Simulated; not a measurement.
Consider MoS₂ in the 3R-MoS2 type structure (space group R3m, No. 160; layered, stacked along the Cartesian z axis).

```xyz
3
Lattice="1.5766 0.9103 5.9979 -1.5766 0.9103 5.9979 0.0000 -1.8205 5.9979" Properties=species:S:1:pos:R:3 pbc="T T T"
Mo     0.0000     0.0000     0.0003
S      0.0000     0.0000    13.5588
S      0.0000     0.0000    10.4319
```

Cartesian axes are those of the cell as printed.

(Cell as relaxed with PBE-D3(BJ).)

Levels (PAW, earlier PAW set): PBE-D3(BJ) (420 eV, no SOC); PBEsol-D3(BJ) (420 eV, no spin-orbit coupling).

Each level relaxes its own structure.

```tsv
base	PBE-D3(BJ)	PBEsol-D3(BJ)
volume per atom	17.22 Å³	16.21 Å³
lattice parameter a	5.959 bohr	5.888 bohr
band gap	0.77 eV	0.50 eV
```

Modification: uniaxial strain ε_yy = +5.69 %, all other strain components held at zero; the atoms relax in the strained cell.

| quantity | PBE-D3(BJ) | PBEsol-D3(BJ) |
|---|---|---|
| shift of the gap caused by the change | -0.26 eV | ___ |
| pressure (mean of the normal stresses, compression positive) | -48.8 kbar | ___ |
| hole mass | 0.64 mₑ along x, 0.39 mₑ along y, 1.3 mₑ along z (at T) | ___ |
| energy relative to the base (free energy F) | +36 meV/atom | ___ |

Q: What does PBEsol-D3(BJ) give?

A: 
- shift of the gap caused by the change, PBEsol-D3(BJ): -0.07 eV
- pressure (mean of the normal stresses, compression positive), PBEsol-D3(BJ): -55.1 kbar
- hole mass, PBEsol-D3(BJ): 0.52 mₑ along x, 0.30 mₑ along y, 1.5 mₑ along z (at T)
- energy relative to the base (free energy F), PBEsol-D3(BJ): +38 meV/atom

PBE-D3(BJ)'s shift of the gap caused by the change lies 0.19 eV below PBEsol-D3(BJ)'s; PBE-D3(BJ)'s pressure lies 6.3 kbar above PBEsol-D3(BJ)'s; PBE-D3(BJ)'s energy relative to the base lies 1.5 meV/atom below PBEsol-D3(BJ)'s. Neither level is exact; PBEsol-D3(BJ) is the comparison here, not a measurement.

Effective masses come from finite differences of ±0.01 Å⁻¹. Stability against distortions was not tested.
